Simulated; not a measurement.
Start from Al2Cu (space group I4/mcm, No. 140; a = 6.059 Å, c = 4.874 Å). Axes: x, y, z lie along a, b, c of the conventional cell.

Structures relaxed with PBE, no SOC, earlier PAW set.

Base:

Simulated powder pattern, Cu Kα1, λ = 1.54056 Å (kinematic, ideal powder, no thermal factors, no anomalous dispersion; the 8 strongest lines at most, above 2 %, up to 2θ = 90°):

```csv
2θ (°),I/Imax (%),hkl
20.71,100,(110)
29.46,34,(200)
37.96,52,(211)
42.15,34,(220)
42.65,78,(112)
47.41,76,(310)
47.86,63,(202)
77.38,25,(332)
```

After one change:

Simulated powder pattern, Cu Kα1, λ = 1.54056 Å (kinematic, ideal powder, no thermal factors, no anomalous dispersion; the 8 strongest lines at most, above 2 %, up to 2θ = 90°):

```json
[
 {"2θ (°)": "20.74", "I/Imax (%)": "100"},
 {"2θ (°)": "41.69", "I/Imax (%)": "40"},
 {"2θ (°)": "42.19", "I/Imax (%)": "34"},
 {"2θ (°)": "43.75", "I/Imax (%)": "39"},
 {"2θ (°)": "46.06", "I/Imax (%)": "20"},
 {"2θ (°)": "47.42", "I/Imax (%)": "38"},
 {"2θ (°)": "47.50", "I/Imax (%)": "38"},
 {"2θ (°)": "47.93", "I/Imax (%)": "31"}
]
```

Task: Name the change that was made.
(A) uniaxial strain ε_xx = −0.36 %
(B) tensor shear ε_yz = −3.79 %
(C) isotropic strain +4.31 %

Result: B, tensor shear ε_yz = −3.79 %. Its volume per atom is 14.89 Å³ against 14.91 Å³, and its space group is C2/c (No. 15).

Whether these cells are dynamically stable was not tested. All final runs are without spin polarisation.
